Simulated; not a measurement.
## Input and output of a self-consistent single point for a (111) slab of HfC (cut from a parent of space group no. 225; 16 atoms in the cell) (unnamed code)

Level of theory: revPBE, PAW files made with PBE (plane waves; the unnamed code).

Input:

Unnamed-code input:
```yaml
# HfC
crystal:
  lattice:
    - [6.619401, 0.000000, 0.000000]
    - [3.309700, 5.732569, 0.000000]
    - [0.000000, 0.000000, 18.013400]
  atoms:
    - { symbol: Hf, position: [0.518206, 0.865897, 0.462867] }
    - { symbol: Hf, position: [0.018206, 0.365897, 0.462867] }
    - { symbol: Hf, position: [0.518206, 0.365897, 0.462867] }
    - { symbol: Hf, position: [0.018206, 0.865897, 0.462867] }
    - { symbol: Hf, position: [0.184873, 0.532564, 0.611400] }
    - { symbol: Hf, position: [0.684873, 0.032564, 0.611400] }
    - { symbol: Hf, position: [0.184873, 0.032564, 0.611400] }
    - { symbol: Hf, position: [0.684873, 0.532564, 0.611400] }
    - { symbol: C, position: [0.684873, 0.032564, 0.388600] }
    - { symbol: C, position: [0.184873, 0.532564, 0.388600] }
    - { symbol: C, position: [0.684873, 0.532564, 0.388600] }
    - { symbol: C, position: [0.184873, 0.032564, 0.388600] }
    - { symbol: C, position: [0.351540, 0.699230, 0.537133] }
    - { symbol: C, position: [0.851540, 0.199230, 0.537133] }
    - { symbol: C, position: [0.351540, 0.199230, 0.537133] }
    - { symbol: C, position: [0.851540, 0.699230, 0.537133] }
kpoints:
  mp_grid:
    grid: [3, 3, 1]
hamiltonian:
  xc: revpbe
  pseudopotentials:
    paw: { folder: ./paw }
    kind: paw
scf:
  occupations:
    method: methfessel_paxton
    width: 0.136
output:
  forces: true
  eigenvalues: true
  stress: true
```

The program printed (abridged):

```
WARN the atoms were moved onto the symmetric positions of the space group found under crystal.symmetry.tolerance 1.0e-5 (fractional …
WARN basis.ecutwfc = 420 eV, the default
WARN dft: RAYON_NUM_THREADS=1 ignored (pool sized by the plan → 1); use --threads N
Pseudopotentials: kind: paw
Pseudopotential: Hf, paw, valence charge 26
Pseudopotential: C, paw, valence charge 4
Crystal: 16 atoms, lattice volume = 683.540 Å³
Basis set: ecut = 420 eV, 13249 PW (Γ), exchange–correlation on 90×90×250 points (8 copies of the dense FFT grid, shifted against one another)
Bands: 144, of which v1, the nominal top of the filled ones, is band 120 counted from 1 (119 counted from 0)
Symmetry: 24 space group operations
Space group: P3m1 (ITA 156), of the structure as read, at distance tolerance 8.8e-5 Å
k-points: 3 of 9 (time reversal used)
PAW frozen core: Hf, regenerated for the run's functional, and the local potential with it
PAW frozen core: C, regenerated for the run's functional, and the local potential with it
Initial density: superposition of atomic densities (neutral atoms: chi_scale 0, normalization atom)
Initial wavefunctions: pseudopotential atomic-orbital guess
Eigensolver: davidson
Functional: x = revpbe(κ = 1.245, μ = 0.2195149727645171), c = pbe(β = 0.06672455060314922)
SCF iter   1: F=—  HF=-127877.641446 eV  |F-HF|=—  |Δ(HF+E_count)|=         —  Δρ=8.63e-2  dr2=3.31e2  ethr=3.10e-3  ⟨swp⟩=6.0  Hψ=1647  notcnv=0  defer=1
all-band conjugate gradients solve this SCF's bands
preconditioner: auto → Resta (q_TF=auto, 2.292 Å⁻¹)
SCF iter   2: F=—  HF=-128049.849717 eV  |F-HF|=—  |Δ(HF+E_count)|=    1.72e2  S|Δr|=    0.00e0  Δρ=1.71e-1  dr2=3.39e3  ethr=3.10e-3  ⟨swp⟩=10.0  Hψ=1637  notcnv=0  defer=43  recentre
preconditioner: auto → LDOS
SCF iter   3: F=—  HF=-127859.467089 eV  |F-HF|=—  |Δ(HF+E_count)|=    1.90e2  S|Δr|=    0.00e0  Δρ=4.61e-2  dr2=1.27e2  ethr=3.10e-3  ⟨swp⟩=4.7  Hψ=1221  notcnv=0  defer=46
   [... lines left out ...]
SCF iter  13: F=—  HF=-127853.302117 eV  |F-HF|=—  |Δ(HF+E_count)|=   3.20e-5  S|Δr|=    0.00e0  Δρ=9.00e-5  dr2=1.05e-4  ethr=1.04e-7  ⟨swp⟩=2.7  Hψ=781  notcnv=0  defer=31
SCF iter  14: F=—  HF=-127853.302113 eV  |F-HF|=—  |Δ(HF+E_count)|=   3.32e-6  S|Δr|=    0.00e0  Δρ=3.37e-5  dr2=1.89e-5  ethr=4.37e-8  ⟨swp⟩=2.0  Hψ=662  notcnv=0  defer=31
SCF iter  15: F=—  HF=-127853.301562 eV  |F-HF|=—  |Δ(HF+E_count)|=   5.51e-4  S|Δr|=    0.00e0  Δρ=2.43e-5  dr2=5.69e-6  ethr=7.87e-9  ⟨swp⟩=2.3  Hψ=781  notcnv=0  defer=31
SCF iter  16: F=—  HF=-127853.301559 eV  |F-HF|=—  |Δ(HF+E_count)|=   2.77e-6  S|Δr|=    0.00e0  Δρ=1.00e-5  dr2=1.35e-6  ethr=2.37e-9  ⟨swp⟩=3.3  Hψ=853  notcnv=0  defer=31
SCF iter  17: F=—  HF=-127853.301559 eV  |F-HF|=—  |Δ(HF+E_count)|=   3.16e-8  S|Δr|=    0.00e0  Δρ=6.20e-6  dr2=5.17e-7  ethr=5.62e-10  ⟨swp⟩=2.7  Hψ=739  notcnv=0  defer=31
SCF iter  18: F=-127853.301560 eV  HF=-127853.301560 eV  |F-HF|=2.46e-8  |Δ(HF+E_count)|=   1.48e-7  S|Δr|=    0.00e0  Δρ=2.04e-6  dr2=4.91e-8  ethr=4.17e-11  ⟨swp⟩=20.0  Hψ=4236  notcnv=0
SCF 1 converged in 18 iterations: F = -127853.301560 eV  dr2 = 4.91e-8
SCF converged after 18 iterations
Stability not checked (fill_not_monotonic)
Free energy (F): -127853.301560 eV
Harris-Foulkes:  -127853.301560 eV  (|F-HF|=2.46e-8)
Internal energy: -127853.242120 eV  (E = F + TS)
E sigma→0 (E₀):  -127853.286700 eV
Entropy (-TS):   -0.059440 eV (-3.715 meV/atom)
Fermi energy:    1.957507 eV
--- Per-component energies (eV) ---
  E_band       = -3563.169925
  E_kinetic    = 3886.832609
  E_local      = -264365.827378  (includes V_loc(G=0)·N_el)
  E_nonlocal   = 657.976017
  E_hartree    = 129623.990079
  E_xc         = -2489.568371
  E_vxc        = -2472.767961  (∫ρ·V_xc dr)
  E_paw        = -62447.839750  (= ΣΔE_a)
  E_vpaw       = -517.396945  (= ΣTr[D̂ρ^β])
  E_aug_tail   = 0.000706  (compensation charges beyond the density's cutoff)
  E_ewald      = 67282.344186
  E_core_change = -1.150217  (= ΣΔE_core)
  E_smearing   = -0.059440  (= −TS)
  E_closure    = 0.000000  (closes the sum)
  Σ components = -127853.301560   (vs F -127853.301560, Δ=0.00e0)
--- Forces (eV/Å), atoms counted from 1 ---
  atom   1  Hf     0.00000000     0.00000000    -1.66522712
  atom   2  Hf     0.00000000     0.00000000    -1.66522712
  atom   3  Hf     0.00000000     0.00000000    -1.66522712
  atom   4  Hf     0.00000000     0.00000000    -1.66522712
  atom   5  Hf     0.00000000     0.00000000    -1.07066334
  atom   6  Hf     0.00000000     0.00000000    -1.07066334
  atom   7  Hf     0.00000000     0.00000000    -1.07066334
  atom   8  Hf     0.00000000     0.00000000    -1.07066334
  atom   9  C     -0.00000000    -0.00000000     1.44970397
  atom  10  C     -0.00000000    -0.00000000     1.44970397
  atom  11  C     -0.00000000    -0.00000000     1.44970397
  atom  12  C     -0.00000000    -0.00000000     1.44970397
  atom  13  C     -0.00000000    -0.00000000     1.28613614
  atom  14  C     -0.00000000    -0.00000000     1.28613614
  atom  15  C     -0.00000000    -0.00000000     1.28613614
  atom  16  C     -0.00000000    -0.00000000     1.28613614
  max |Σ_I F_I| component: 2.01e-4 eV/Å
--- Stress (GPa, compression-positive) ---
       -2.587895       0.000000       0.000000
        0.000000      -2.587895       0.000000
        0.000000       0.000000      -2.913014
  P = ⅓ Tr σ = -2.6963 GPa (-26.963 kbar)
  The stress holds the Pulay correction. Without it, at fixed plane waves, as pw.x and ABINIT print it: P = -2.7414 GPa
--- Band table (eV) ---
  k-point 0: bands = ["-60.4882", "-60.4657", "-60.4657", "-60.4657", "-59.2622", "-59.2378", "-59.2378", "-59.2378", "-29.2932", "-29.2607", "-29.2607", "-29.2607", "-29.2148", "-29.2148", "-29.2148", "-28.9349", "-28.9349", "-28.9349", "-28.8353", [...]
  k-point 1: bands = ["-60.4826", "-60.4713", "-60.4657", "-60.4657", "-59.2561", "-59.2439", "-59.2378", "-59.2378", "-29.2742", "-29.2375", "-29.2206", "-29.2206", "-29.2011", "-29.2011", "-29.1543", "-28.9914", "-28.9914", "-28.9444", "-28.9102", [...]
  k-point 2: bands = ["-60.4742", "-60.4742", "-60.4742", "-60.4629", "-59.2470", "-59.2470", "-59.2470", "-59.2347", "-29.2460", "-29.2460", "-29.2460", "-29.2045", "-29.1436", "-29.1216", "-29.0828", "-29.0828", "-29.0828", "-28.9190", "-28.9190", [...]
```

The run converged in 18 iterations.

The starting cell comes from a database of computed structures (which also holds hypothetical and non-ambient phases and stackings), without a prior relaxation at this level. The slab is cut from that crystal, and its faces are unrelaxed. Its lattice was rescaled in the plane by a random factor within 2.5 % of one. Spin-orbit coupling is off. Spin polarisation is off, though cut faces can carry moments; the slab shows no gap. The two faces of this cut differ, and no dipole correction was used. Forces in this geometry exceed 1 eV/Å.
